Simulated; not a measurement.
A run: Cu3N with a change (tensor shear ε_xy = +0.67 %); the program, PBE, PAW, cutoff 420 eV, no spin-orbit coupling.

Input:

Input:
```yaml
crystal:
  lattice:
    - [3.8268629878, 0.025639982, 0]
    - [0.025639982, 3.8268629878, 0]
    - [0, 0, 3.8268629878]
  atoms:
    - { symbol: Cu, position: [0.5, 0, 0] }
    - { symbol: Cu, position: [0, 0.5, 0] }
    - { symbol: Cu, position: [0, 0, 0.5] }
    - { symbol: N, position: [0, 0, 0] }
basis: { ecutwfc: 420, ecutrho_ratio: 4, xc_grid: 2, fft_grid_basis: typed }
kpoints: { mp_grid: { grid: [9, 9, 9] } }
hamiltonian:
  xc: pbe
  dispersion: none
  pseudopotentials: { kind: paw }
scf: { occupations: { method: fermi_dirac, width: 0.05 }, convergence: { dr2_threshold: 0.0000000004 } }
relax: { f_tol: 0.005, max_steps: 50 }
output: { forces: true, stress: true }
checkpoint: { write: state.ck, write_every: 1000 }
```

Output (explanatory and most iteration lines left out):

```
Relaxation: its limit of steps is 50 (relax.max_steps)
Pseudopotential: Cu, paw, valence charge 19
Pseudopotential: N, paw, valence charge 5
Crystal: 4 atoms, lattice volume = 56.041 Å³
Basis set: ecut = 420 eV, 1077 PW (Γ), exchange–correlation on 54×54×54 points (8 copies of the dense FFT grid, shifted against one another)
Bands: 38, of which v1, the nominal top of the filled ones, is band 31 counted from 1 (30 counted from 0)
Symmetry: 8 space group operations
Space group: Cmmm (ITA 65), of the structure as read, at distance tolerance 3.8e-5 Å
k-points: 125 of 729
Functional: x = pbe(κ = 0.804, μ = 0.2195149727645171), c = pbe(β = 0.06672455060314922)
SCF iter   1: F=—  HF=-20258.335521 eV  |F-HF|=—  |Δ(HF+E_count)|=         —  Δρ=3.06e-3  dr2=2.38e-3  ethr=1.77e-3  ⟨swp⟩=6.0  Hψ=16633  notcnv=0  defer=55
SCF iter   2: F=—  HF=-20258.335838 eV  |F-HF|=—  |Δ(HF+E_count)|=   3.17e-4  Δρ=1.63e-3  dr2=5.62e-4  ethr=3.85e-6  ⟨swp⟩=2.5  Hψ=10262  notcnv=0  defer=76
SCF 1 converged in 10 iterations: F = -20258.335759 eV  dr2 = 3.85e-10
relax step   1: F+E_penalty+E_count = -20258.33575896 eV  Δ(F+E_penalty+E_count) = +0.000e0 eV  max|allowed force component| = 1.844e-29 eV/Å  Δτ_max = 0.0000 Å  (10 SCF iters, accepted)
SCF converged after 10 iterations
Free energy (F): -20258.335759 eV
Internal energy: -20258.335714 eV  (E = F + TS)
E sigma→0 (E₀):  -20258.335736 eV
Entropy (-TS):   -0.000045 eV (-0.011 meV/atom)
Fermi energy:    11.231523 eV
--- Forces (eV/Å), atoms counted from 1 ---
  atom   1  Cu     0.00000000     0.00000000     0.00000000
  atom   2  Cu    -0.00000000    -0.00000000     0.00000000
  atom   3  Cu     0.00000000    -0.00000000     0.00000000
  atom   4  N      0.00000000     0.00000000     0.00000000
--- Stress (GPa, compression-positive) ---
        0.007049      -0.255021       0.000000
       -0.255021       0.007049       0.000000
        0.000000       0.000000      -0.003331
  P = ⅓ Tr σ = 0.0036 GPa (0.036 kbar)
--- Relaxed structure (1 steps of the walk, 1 accepted, 0 SCFs on fresh bases) ---
  atoms:
    - { symbol: Cu, position: [0.5, -8.673617379884035e-19, 0.0] }
    - { symbol: Cu, position: [-8.673617379884035e-19, 0.5, 0.0] }
    - { symbol: Cu, position: [0.0, 0.0, 0.49999999999999994] }
    - { symbol: N, position: [0.0, 0.0, 0.0] }
```

The cells carry an imposed strain or load. Stability against distortions was not tested. All final runs are without spin polarisation. The cell was made from Cu3N (space group Pm-3m, No. 221) by this change: tensor shear ε_xy = +0.67 %.
